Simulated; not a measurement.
**AlN, alloy series**

Take AlN in the zinc blende structure (space group F-43m, No. 216; a = 4.403 Å) as the base.

The other end (x = 1) is GaN in the zinc blende structure (space group F-43m, No. 216): 11.76 Å³/atom, gap 1.54 eV; this end may not be an ambient phase.

Ga replaces a fraction x of Al; each row is one arrangement (x, atoms in the cell, starting space group or random), fully relaxed.

The values are results of plane-wave PAW DFT at the PBE level (unnamed code 420 eV), no SOC, not measurements.

Notes on the quantities. gap character: in this cell's own zone, which can be folded.

```json
[
 {"case": "base", "band gap": "3.31 eV", "mixing energy": "–", "gap character": "–", "electron mass": "0.53 mₑ along k, 0.33 mₑ across (at X)"},
 {"case": "x(Ga) = 0.25, 8 atoms, Amm2", "band gap": "3.14 eV", "mixing energy": "+3 meV/atom", "gap character": "direct at Γ", "electron mass": "0.26 mₑ along a, 0.24 mₑ along b, 0.36 mₑ along c (at Γ)"},
 {"case": "x(Ga) = 0.25, 8 atoms, R3m", "band gap": "2.95 eV", "mixing energy": "+5 meV/atom", "gap character": "direct at Γ", "electron mass": "0.26 mₑ along c, 0.24 mₑ across (at Γ)"},
 {"case": "x(Ga) = 0.25, 8 atoms, Pmm2", "band gap": "3.15 eV", "mixing energy": "+2 meV/atom", "gap character": "indirect, Y → Γ", "electron mass": "0.28 mₑ along a, 0.24 mₑ along b, 0.37 mₑ along c (at Γ)"},
 {"case": "x(Ga) = 0.333, 6 atoms, P3m1", "band gap": "2.82 eV", "mixing energy": "+6 meV/atom", "gap character": "direct at Γ", "electron mass": "0.25 mₑ along c, 0.23 mₑ across (at Γ)"},
 {"case": "x(Ga) = 0.333, 6 atoms, Imm2", "band gap": "3.06 eV", "mixing energy": "+1 meV/atom", "gap character": "direct at Γ", "electron mass": "0.24 mₑ along a, 0.25 mₑ along b, 0.25 mₑ along c (at Γ)"},
 {"case": "x(Ga) = 0.5, 8 atoms, Cm", "band gap": "2.64 eV", "mixing energy": "+2 meV/atom", "gap character": "direct at Γ", "electron mass": "–"},
 {"case": "x(Ga) = 0.5, 8 atoms, R3m", "band gap": "2.38 eV", "mixing energy": "+7 meV/atom", "gap character": "direct at Γ", "electron mass": "0.23 mₑ along c, 0.21 mₑ across (at Γ)"},
 {"case": "x(Ga) = 0.667, 6 atoms, Imm2", "band gap": "2.27 eV", "mixing energy": "+1 meV/atom", "gap character": "direct at Γ", "electron mass": "0.19 mₑ along a, 0.20 mₑ along b, 0.21 mₑ along c (at Γ)"},
 {"case": "x(Ga) = 0.75, 8 atoms, R3m", "band gap": "1.96 eV", "mixing energy": "+5 meV/atom", "gap character": "direct at Γ", "electron mass": "0.19 mₑ along c, 0.18 mₑ across (at Γ)"}
]
```

Each cell is one ordered arrangement of few atoms, which overstates ordering effects compared with a random alloy. Masses are band curvatures over ±0.01 Å⁻¹ around the edge. Along k means along the line from Γ to the band edge. No phonon test of stability was made. This is not the structure that AlN has at room temperature and ambient pressure. This is not the structure that GaN has at room temperature and ambient pressure. k-point labels follow each cell's own Brillouin zone.
